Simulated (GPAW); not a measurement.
## σyz against shear in rock-salt MgO (space group 225): C44 (GPAW, LDA)

```xyz
2
Lattice="0.0000 2.0862 2.0862 2.0821 0.0042 2.0821 2.0821 2.0821 0.0042" Properties=species:S:1:pos:R:3 pbc="T T T"
Mg     0.0000     0.0000     0.0000
O      2.0821     2.0862     2.0862
```

Computed with LDA (Perdew-Wang 92), GPAW PAW datasets LDA (gpaw-data 1.0.1) (plane waves; GPAW 25.7.0). Settings: mode = pw; ecut = 1040 eV; xc = LDA; kpts = 16 16 16; mesh shift (steps) = 0 0 0; occupations.name = fermi-dirac; occupations.width = 0.01 eV; nbands = -4; convergence.density = 1e-06 e/electron; convergence.energy = 1e-06 eV/electron; convergence.bands = -2; symmetry.symmorphic = false; symmetry.tolerance = 0.0005; maxiter = 150. The cell above is the first row's. The rows shear the cubic cell: the yz and zy parts of the deformation are each γ/2. At γ = 0 the shear stress vanishes by symmetry. Stress is positive in tension. In all rows fractional positions and the k mesh are held.

| γ (%) | σyz (GPa) |
|---|---|
| 0.4 | 0.608 |
| 0.8 | 1.217 |
| 1.2 | 1.826 |
| 1.6 | 2.435 |
| 2.0 | 3.044 |
| 2.4 | 3.653 |
| 2.8 | ? |

**Question.** Using a straight line, estimate the missing σyz at γ = 2.8 from the other rows, showing the fit.

**Answer.** With u = γ - 1.4, the rows have u = -1.0000, -0.6000, -0.2000, 0.2000, 0.6000, 1.0000. Means: u 0, σyz 2.1305. About the means, the sum of products is 4.2630 and the sum of squares of u is 2.8000; the slope is their ratio. Least squares gives σyz = 2.1305 + 1.52250·u. Residuals (row less fit): 0.0000, 0.0000, 0.0000, 0.0000, 0.0000, 0.0000; standard error 0.0000 (degrees of freedom: 4). The slope of the line, 1.52250 GPa per cent, gives C44 ≈ 100 × 1.52250 = 152 GPa, for the static lattice. At the withheld row, u = 1.4000, so σyz = 2.1305 + 1.52250 × 1.4000 = 4.2620 GPa. The calculation gives 4.264 GPa, 0.0020 GPa above the prediction (0.1 % of the range of σyz in the table). The row lies outside the fitted rows, so this is an extrapolation.

Carrying the step between the two nearest rows on in a straight line would have given 4.262, off by 0.002; series whose last step already gives the withheld value aren't shown. The reference cell has the volume at which an earlier scan in this program and functional put its minimum by a fit. The runs keep the symmetry of the cell, so they don't test it for distortions. The unstrained cell stands at a pressure of -0.03 GPa, and the constants belong to that pressure. By symmetry this strain leaves no force on the atoms; the largest in the rows is 0.000 eV/Å. Cutoffs and mesh are single choices, not tested for convergence of this quantity. Series with a scatter that would blur these digits, or in which a gap closes, are not shown. Strain series were run only where this level's volume lies within 10 % of a first guess from the measured size.
